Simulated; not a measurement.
Take InP in the zinc blende structure (space group F-43m, No. 216; a = 5.907 Å) as the base. Axes: x, y, z lie along the cube axes.

Calculations: r2SCAN (plane waves to 500 eV, PAW, scalar-relativistic without spin-orbit coupling).

A first run, uniaxial strain ε_xx = +1.56 %, gives secant values C11 ≈ 96 GPa and C12 ≈ 50 GPa from its stress. A second run applies biaxial strain −2.22 %, plane normal [001].

**Question.** What does linear elasticity predict for −ε⊥/ε∥ in the second run, and what does the run give?

**Answer.** Linear elasticity: 2 C12/C11 = 1.04. The run gives 1.07; any difference comes from nonlinear terms at these strains and numerical noise.

Relaxations keep the symmetry of their start, so a distortion to a lower symmetry or another phase is not found.

The program is an electronic-structure code.
